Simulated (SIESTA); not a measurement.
**Several settings converged on a (110) slab of AuZn (cut from a parent of space group no. 221; 6 atoms in the cell)**

```
CELL_PARAMETERS angstrom
      3.14055     0.00000     0.00000
      0.00000     4.44141     0.00000
      0.00000     0.00000    18.44141
ATOMIC_POSITIONS crystal
  Zn 0.50000 0.50000 0.37958
  Au 0.00000 0.00000 0.37958
  Zn 0.50000 0.00000 0.50000
  Au 0.00000 0.50000 0.50000
  Zn 0.50000 0.50000 0.62042
  Au 0.00000 0.00000 0.62042
```

Base method: GGA PBE, numerical atomic orbitals DZP, PseudoDojo PBE standard norm-conserving potentials (rewritten from UPF to PSML) (SIESTA).

Base settings: XC.functional = GGA; XC.authors = PBE; potentials = PseudoDojo PBE standard; PAO.BasisSize = DZP; PAO.EnergyShift = 0.01 Ry; MeshCutoff = 300 Ry; kgrid.MonkhorstPack = 5 4 1; OccupationFunction = FD; ElectronicTemperature = 100 meV; MaxSCFIterations = 150.

**The vacuum**

The mesh stays at the base's, so the ladder's end is converged at best in this setting alone.

Only quantities that move along the ladder and can be compared are tabulated; forces are left out, as grid noise moves with the cell.

| vacuum between outermost atoms (Å) | free energy less the last step's (meV/atom) |
|---|---|
| 3.0 | -311.62 |
| 4.0 | -139.00 |
| 5.0 | -21.21 |
| 6.0 | -0.03 |
| 7.0 | 0.05 |
| 8.0 | 0.31 |
| 10.0 | 0.20 |
| 12.0 | 0.18 |
| 14.0 | 0.17 |
| 17.0 | 0.30 |
| 20.0 | 0.02 |
| 25.0 | 0.16 |
| 30.0 | 0.00 |

Smallest vacuum between outermost atoms (Å) that holds the free energy within 0.5 meV/atom of the last step, with all finer ones: 6.0; the step before is off by 21 meV/atom.

**The k-point mesh**

Only quantities that move along the ladder and can be compared are tabulated.

| kgrid.MonkhorstPack | free energy less the last step's (meV/atom) | largest difference of a force vector from the last step's (eV/Å) |
|---|---|---|
| 2 2 1 | 237.50 | 0.653 |
| 3 2 1 | -80.61 | 0.183 |
| 4 3 1 | -49.01 | 0.175 |
| 5 4 1 | 9.99 | 0.274 |
| 6 4 1 | -13.32 | 0.137 |
| 7 5 1 | 10.17 | 0.028 |
| 8 6 1 | 0.42 | 0.032 |
| 9 6 1 | 6.11 | 0.066 |
| 10 8 1 | -3.94 | 0.026 |
| 12 9 1 | 2.30 | 0.041 |
| 14 10 1 | 1.13 | 0.011 |
| 17 12 1 | 0.35 | 0.016 |
| 20 14 1 | -0.49 | 0.006 |
| 23 16 1 | -0.02 | 0.009 |
| 27 19 1 | 0.00 | 0.000 |

Coarsest kgrid.MonkhorstPack that holds the free energy within 5 meV/atom of the last step, with all finer ones: 10 8 1; the step before is off by 6.1 meV/atom.

Coarsest kgrid.MonkhorstPack that holds the forces within 0.02 eV/Å of the last step, with all finer ones: 14 10 1; the step before is off by 0.041 eV/Å.

**The cutoff of the real-space grid**

The mesh stays at the base's, so the ladder's end is converged at best in this setting alone.

Only quantities that move along the ladder and can be compared are tabulated.

| MeshCutoff | free energy less the last step's (meV/atom) | largest difference of a force vector from the last step's (eV/Å) |
|---|---|---|
| 150 Ry (161 Ry used) | -10.20 | 0.043 |
| 180 Ry (182 Ry used) | -6.26 | 0.024 |
| 210 Ry (213 Ry used) | -4.50 | 0.005 |
| 255 Ry (263 Ry used) | -2.01 | 0.014 |
| 300 Ry (323 Ry used) | -1.34 | 0.008 |
| 360 Ry (363 Ry used) | -0.84 | 0.023 |
| 450 Ry (468 Ry used) | -0.21 | 0.006 |
| 600 Ry (646 Ry used) | 0.00 | 0.000 |

Coarsest MeshCutoff that holds the forces within 0.02 eV/Å of the last step, with all finer ones: 450 Ry (468 Ry used); the step before is off by 0.023 eV/Å.

Coarsest MeshCutoff that holds the free energy within 5 meV/atom of the last step, with all finer ones: 210 Ry (213 Ry used); the step before is off by 6.3 meV/atom.

On the base run: the starting cell has typed, rounded lattice constants, without a prior relaxation at this level. The slab is cut from that crystal, and its faces are unrelaxed. Its lattice was rescaled by up to half a per cent. Values carry the incompleteness of an atom-centred basis. Without a gap this mesh is coarse (it stands for a supercell whose shortest in-plane vector is 16 Å).
